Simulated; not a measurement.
Cubic perovskite TlCdF₃, treated with PBEsol+SOC (plane waves, PAW).

Settings: plane-wave cutoff 520 eV, 8×8×8 k mesh, Fermi–Dirac smearing 0.01 eV, PAW data made under PBE.

Cell (measured lattice):

```cif
data_CdF3Tl
_chemical_formula_sum 'Tl1 Cd1 F3'
_space_group_name_H-M_alt 'Pm-3m'
_space_group_IT_number 221
_space_group_name_Hall '-P 4 2 3'
_cell_length_a 4.40000
_cell_length_b 4.40000
_cell_length_c 4.40000
_cell_angle_alpha 90.000
_cell_angle_beta 90.000
_cell_angle_gamma 90.000
loop_
_atom_site_label
_atom_site_type_symbol
_atom_site_symmetry_multiplicity
_atom_site_Wyckoff_symbol
_atom_site_fract_x
_atom_site_fract_y
_atom_site_fract_z
_atom_site_occupancy
Tl1 Tl 1 a 0.00000 0.00000 0.00000 1
Cd1 Cd 1 b 0.50000 0.50000 0.50000 1
F1 F 3 c 0.00000 0.50000 0.50000 1
```

Question: Give the computed band gap, smallest direct gap on the k points sampled and direct gap at Γ.

Answer: 
band gap: 3.49 eV (indirect)
smallest direct gap on the k points sampled: 3.97 eV
direct gap at Γ: 6.39 eV

Note: cell and atoms aren't relaxed at this level.

The computed numbers hold no vibrational or temperature effects.

Cost on a shared machine: around 100 core-seconds (rough).

The program is a quantum-chemistry and plane-wave code.
